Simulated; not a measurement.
Start of a relaxation of Ga2O3-ML on Ga2O3-ML (Ga2O3-ML a predicted or substrate-bound sheet, here free):

```
CELL_PARAMETERS angstrom
      3.06513     0.00000     0.00000
     -1.53257     2.65448     0.00000
      0.00000     0.00000    30.75200
ATOMIC_POSITIONS crystal
  O  0.33333 0.66667 0.29266
  Ga 0.66667 0.33333 0.31695
  O  0.66667 0.33333 0.37625
  Ga 0.00000 0.00000 0.41763
  O  0.33333 0.66667 0.44960
  O  0.66667 0.33333 0.70735
  Ga 0.33333 0.66667 0.68306
  O  0.33333 0.66667 0.62376
  Ga 0.00000 0.00000 0.58238
  O  0.66667 0.33333 0.55041
```

Computed with PBE+D3(BJ) (plane waves to 420 eV, PAW). Scalar-relativistic, without spin–orbit coupling. Its k-point mesh 12×12×1, Fermi–Dirac width 0.01 eV. A dipole correction is on.

Held fixed: the whole cell; free forces relaxed under 0.012 eV/Å.

What does it relax into, and how much energy is released?

The energy falls by 0.854 eV, and the end has space group P-3m1, which the start had and the run cannot lower; the largest move of an atom within the cell is 0.496 Å (O1).

```
CELL_PARAMETERS angstrom
      3.06513     0.00000     0.00000
     -1.53257     2.65448     0.00000
      0.00000     0.00000    30.75200
ATOMIC_POSITIONS crystal
  O  0.33333 0.66667 0.30880
  Ga 0.66667 0.33333 0.33143
  O  0.66667 0.33333 0.38985
  Ga 0.00000 0.00000 0.43216
  O  0.33333 0.66667 0.45566
  O  0.66667 0.33333 0.69122
  Ga 0.33333 0.66667 0.66859
  O  0.33333 0.66667 0.61016
  Ga 0.00000 0.00000 0.56786
  O  0.66667 0.33333 0.54435
```
